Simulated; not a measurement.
## The (102) surface of tetragonal MoSi2 in its 1x1 cell (cut with top plane Si, bottom plane Si), outermost plane spacing 0.42 Å in the ideal cut

Method: PBE (plane waves to 420 eV, PAW).

Slab: 27 atoms, Mo9Si18, 10.8 Å thick at the start; k 12x4x1, smearing 0.1 eV, dipole-corrected; all atoms relaxed; symmetry of the start imposed; no spin, no spin-orbit, no U.

The surface energy (mean of both faces) comes out as 2.28 J/m². The surface energy before relaxation comes out as 2.39 J/m², the work function of the top face is 4.69 eV and the energy released by relaxation is 0.44 eV. The cost is roughly 9 core-minutes.
